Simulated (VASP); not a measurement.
**CaF2: band gap against strain**

CaF2 (fluorite, Fm-3m, 13.323 Å³/atom and stress up to 0.11 GPa in the relaxed cell, cube axes along x, y and z) under a strain ε along a cube axis (axis z), the other axes held. PBEsol in VASP (plane waves, PAW), 600 eV, 10×10×10 Γ-centred mesh, Gaussian smearing 0.05 eV; ions are relaxed, or left where forces stay under 0.02 eV/Å, within the symmetry of each cell. Gaps are the smallest on the run's k-mesh, which can miss an edge that lies off it, without spin-orbit coupling; in all rows the valence edge lies at about 1.2 Å⁻¹ from Γ and the conduction edge at Γ.

Here s stands for strain and Eg for gap.

| strain (%) | gap (eV) |
|---|---|
| 0.00 | 7.20 |
| 0.50 | 7.16 |
| 1.00 | 7.12 |
| 1.50 | 7.08 |
| 3.00 | ? |

### Question
Fit Eg against s with a straight line, and predict the withheld value at s = 3.00.

### Answer
Means: s 0.75000, Eg 7.140. About the means, the sum of products is -0.10000 and the sum of squares of s is 1.2500; the slope is their ratio. Least squares gives Eg = 7.200 - 0.0800·s. Residuals (row less fit): 0.000, 0.000, 0.000, 0.000; standard error 0.000 (degrees of freedom: 2). Over these rows the gap moves by about -8 eV per unit strain; the residuals vanish only because the gaps are rounded to 0.01 eV, so they give no error bar on the slope. At the withheld row, Eg = 7.200 - 0.0800 × 3.0 = 6.960 eV. The calculation gives 6.96 eV, which the fit meets to the printed digits. The row lies outside the fitted rows, so this is an extrapolation. The scatter of the fitted rows lies below the table's last printed digit.

Rows are the converged runs of the series near zero and its far end, less any whose ions stayed unrelaxed beside relaxed ones; series whose fitted rows scatter by over a few per cent of the range, as at a crossing or softening among them, aren't shown in this form. Most that stay on the fit to the last digits aren't either.
